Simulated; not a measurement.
Consider GeO₂ in the rutile structure (space group P4_2/mnm, No. 136; a = 4.4124 Å, c = 2.8708 Å). Axes: x, y, z lie along a, b, c of the conventional cell.

Computed with Kohn–Sham DFT with the r2SCAN functional, run with PAW and 500 eV plane waves, no spin-orbit coupling, earlier PAW set.

Base values:

```
Quantity                               Value
---------------------  ---------------------
Band gap                             2.49 eV
Valence-band top at Γ  0.00, -0.82, -0.82 eV
```

It is then changed as follows: uniaxial strain ε_yy = −0.91 %, all other strain components held at zero, atoms relaxed at fixed cell.

Task: What happens to the band gap and valence-band top at Γ?

Result: The band gap rises by 0.11 eV, from 2.49 eV to 2.60 eV; the valence-band top at Γ (three highest levels, from the VBM) becomes 0.00, -0.79, -0.84 eV (base: 0.00, -0.82, -0.82 eV).

Whether these cells are dynamically stable was not tested.
